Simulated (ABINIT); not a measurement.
ABINIT 10.0.3, DFT, PBE, plane waves, JTH v2.0 PBE PAW: MgBr2 (from the phase in space group 164, mp-30034), 3 atoms. Basis and mesh were picked for this test and aren't claimed converged.

cell: 3.86, 3.86, 6.40 Å; 90, 90, 120°
task: scf
ecut: 15 Ha
pawecutdg: 30 Ha
nband: 16
k mesh (ngkpt): 6×6×4
shiftk: 0×0×0
nstep: 100
tolvrs: 1e-09
occopt: 1
prtwf: 0
prtden: 0
paral_kgb: 1
ranks over k-points and spins (np_spkpt): 2
ranks over bands (npband): 1
ranks over FFT planes (npfft): 1
bands a rank in one block (bandpp): 16
wfoptalg: 114
nline: 4 (default)
kptopt: 1 (default)
k-points after symmetry: 24
bands: 16
symmetry operations: 12

Settings of this run: diemac = 12, iscf = 17, diemix = 0.2, iprcel = 0, npulayit = 7, dielng = 1.07748; 2 ranks.

```
iteration  deltaE (Ha)     residm      nres2
---------  -----------  ---------  ---------
1           -9.095E+01  7.307E-04  9.285E-01
2            3.455E-03  1.946E-05  5.979E-01
3            4.560E-03  4.569E-06  6.510E-02
4           -1.160E-04  5.350E-06  1.472E-03
5           -2.840E-05  1.901E-05  5.153E-04
6           -1.844E-05  1.526E-06  9.148E-05
7           -1.160E-05  2.940E-06  4.244E-05
8           -7.200E-06  5.892E-07  2.655E-05
9           -4.627E-06  1.970E-06  1.654E-05
10          -2.939E-06  3.816E-07  1.056E-05
11          -1.883E-06  1.293E-06  6.748E-06
12          -1.204E-06  2.711E-07  4.317E-06
13          -7.700E-07  1.013E-06  2.763E-06
14          -4.929E-07  2.788E-07  1.769E-06
15          -3.156E-07  6.386E-07  1.132E-06
16          -2.021E-07  2.274E-07  7.251E-07
17          -1.295E-07  4.045E-07  4.643E-07
18          -8.292E-08  1.343E-07  2.978E-07
19          -5.313E-08  2.421E-07  1.909E-07
20          -3.405E-08  1.291E-07  1.227E-07
21          -2.183E-08  1.090E-07  7.911E-08
22          -1.400E-08  8.428E-08  5.123E-08
23          -8.988E-09  1.005E-07  3.318E-08
24          -5.771E-09  6.373E-08  2.169E-08
25          -3.708E-09  9.804E-08  1.422E-08
26          -2.382E-09  3.622E-08  9.724E-09
27          -1.545E-09  5.386E-08  6.559E-09
28          -1.003E-09  2.335E-08  4.765E-09
29          -6.350E-10  3.152E-08  3.809E-09
30          -4.230E-10  2.471E-08  2.063E-09
31          -2.694E-10  1.480E-08  1.285E-09
32          -1.710E-10  1.952E-08  1.702E-09
33          -1.272E-10  9.233E-09  3.779E-10
```

It converged after 33 SCF iterations.

Q: Which change of one setting makes this cycle converge in far fewer steps?

A: This is not unique; one that fits is diemix = 0.7 (default) (9 SCF iterations) or diemix = 1 (9 SCF iterations), all else kept. The other changes of this size gave: diemix = 0.4 (15). The first change moves the result by: energy under 0.001 meV/atom, forces (largest component) 0.0059 meV/Å, pressure under 0.001 GPa. Counts are of single runs.
